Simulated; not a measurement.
A self-consistent single point of a (110) slab of GaAs (cut from a parent of space group no. 216; 8 atoms in the cell) with the unnamed code.

Method of the run: PBEsol, default PAW files made with PBE (plane waves; the unnamed code).

The change in words: vacuum of 6 angstrom (first run: 14 Å). Reference geometry:
```
CELL_PARAMETERS angstrom
      5.67825     0.00000     0.00000
      0.00000     4.01513     0.00000
      0.00000     0.00000    20.02272
ATOMIC_POSITIONS crystal
  As 0.25000 0.25000 0.34960
  As 0.75000 0.75000 0.44987
  As 0.25000 0.25000 0.55014
  As 0.75000 0.75000 0.65040
  Ga 0.00000 0.25000 0.44987
  Ga 0.50000 0.75000 0.34960
  Ga 0.00000 0.25000 0.65040
  Ga 0.50000 0.75000 0.55014
```

Reference input (self-consistent single point, DFT, PBEsol, plane waves, default PAW files made with PBE): basis.ecutwfc = 420 eV; kpoints.mp_grid.grid = 3 5 1; hamiltonian.xc = pbesol; hamiltonian.pseudopotentials = {kind: paw} (the program's default PAW files); scf.occupations.method = fermi_dirac; scf.occupations.width = 0.02 eV. This run's input differs from it in these lines:

Unnamed-code input:
```diff
@@ -5,12 +5,12 @@
     - [0.000000, 4.015129, 0.000000]
-    - [0.000000, 0.000000, 20.022718]
+    - [0.000000, 0.000000, 12.022713]
   atoms:
-    - { symbol: As, position: [0.250000, 0.250000, 0.349603] }
-    - { symbol: As, position: [0.750000, 0.750000, 0.449869] }
-    - { symbol: As, position: [0.250000, 0.250000, 0.550135] }
-    - { symbol: As, position: [0.750000, 0.750000, 0.650397] }
-    - { symbol: Ga, position: [0.000000, 0.250000, 0.449869] }
-    - { symbol: Ga, position: [0.500000, 0.750000, 0.349603] }
-    - { symbol: Ga, position: [0.000000, 0.250000, 0.650397] }
-    - { symbol: Ga, position: [0.500000, 0.750000, 0.550135] }
+    - { symbol: As, position: [0.250000, 0.250000, 0.249528] }
+    - { symbol: As, position: [0.750000, 0.750000, 0.416511] }
+    - { symbol: As, position: [0.250000, 0.250000, 0.583495] }
+    - { symbol: As, position: [0.750000, 0.750000, 0.750472] }
+    - { symbol: Ga, position: [0.000000, 0.250000, 0.416511] }
+    - { symbol: Ga, position: [0.500000, 0.750000, 0.249528] }
+    - { symbol: Ga, position: [0.000000, 0.250000, 0.750472] }
+    - { symbol: Ga, position: [0.500000, 0.750000, 0.583495] }
 basis:
```

Output, abridged:

```
SCF iter   1: F=—  HF=-34224.157415 eV  |F-HF|=—  |Δ(HF+E_count)|=         —  Δρ=2.32e-3  dr2=2.73e-2  ethr=1.77e-3  ⟨swp⟩=6.0  Hψ=1425  notcnv=0  defer=6
all-band conjugate gradients solve this SCF's bands
preconditioner: auto → Resta (q_TF=auto, 2.350 Å⁻¹)
SCF iter   2: F=—  HF=-34224.148550 eV  |F-HF|=—  |Δ(HF+E_count)|=   8.86e-3  Δρ=1.28e-3  dr2=6.39e-3  ethr=2.44e-5  ⟨swp⟩=3.0  Hψ=800  notcnv=0  defer=30
   [... lines left out ...]
SCF iter   6: F=—  HF=-34224.150253 eV  |F-HF|=—  |Δ(HF+E_count)|=   1.17e-4  Δρ=2.99e-5  dr2=9.20e-6  ethr=3.00e-8  ⟨swp⟩=2.0  Hψ=714  notcnv=0  defer=30
SCF iter   7: F=—  HF=-34224.150257 eV  |F-HF|=—  |Δ(HF+E_count)|=   3.35e-6  Δρ=1.30e-5  dr2=8.51e-7  ethr=8.22e-9  ⟨swp⟩=2.0  Hψ=714  notcnv=0  defer=30
SCF iter   8: F=—  HF=-34224.150259 eV  |F-HF|=—  |Δ(HF+E_count)|=   2.28e-6  Δρ=8.17e-6  dr2=2.03e-7  ethr=7.59e-10  ⟨swp⟩=2.3  Hψ=596  notcnv=0  defer=30
SCF iter   9: F=-34224.150259 eV  HF=-34224.150259 eV  |F-HF|=8.02e-8  |Δ(HF+E_count)|=   3.38e-8  Δρ=2.66e-6  dr2=2.54e-8  ethr=8.93e-11  ⟨swp⟩=11.5  Hψ=1873  notcnv=0
SCF 1 converged in 9 iterations: F = -34224.150259 eV  dr2 = 2.54e-8
Free energy (F): -34224.150259 eV
Internal energy: -34224.150259 eV  (E = F + TS)
E sigma→0 (E₀):  -34224.150259 eV
Entropy (-TS):   -0.000000 eV (-0.000 meV/atom)
Fermi energy:    3.854872 eV
--- Forces (eV/Å), atoms counted from 1 ---
  atom   1  As     0.17650509    -0.00000000    -1.06520594
  atom   2  As     0.57933040    -0.00000000    -0.58852570
  atom   3  As     0.57933040     0.00000000     0.58852570
  atom   4  As     0.17650509     0.00000000     1.06520594
  atom   5  Ga     0.08147010     0.00000000     0.00710822
  atom   6  Ga    -0.83728978     0.00000000     1.23070292
  atom   7  Ga    -0.83728978    -0.00000000    -1.23070292
  atom   8  Ga     0.08147010     0.00000000    -0.00710822
--- Stress (GPa, compression-positive) ---
       -1.582694      -0.000000       0.000000
       -0.000000      -1.353667      -0.000000
        0.000000      -0.000000       0.156788
  P = ⅓ Tr σ = -0.9265 GPa (-9.265 kbar)
  The stress holds the Pulay correction. Without it, at fixed plane waves, as pw.x and ABINIT print it: P = -0.9462 GPa
```

The run converged in 9 iterations. Against the reference run the free energy hardly moves (within 1 meV/atom), the largest force moves little (1.488 to 1.489 eV/Å) and the gap on the mesh goes from 0.572 to 0.522 eV.

The starting cell has typed, rounded lattice constants, without a prior relaxation at this level. The slab is cut from that crystal, and its faces are unrelaxed. Its lattice was rescaled by up to half a per cent. Spin polarisation is off, though cut faces can carry moments; a gap of a slab can lie between surface states. Forces in this geometry exceed 1 eV/Å.
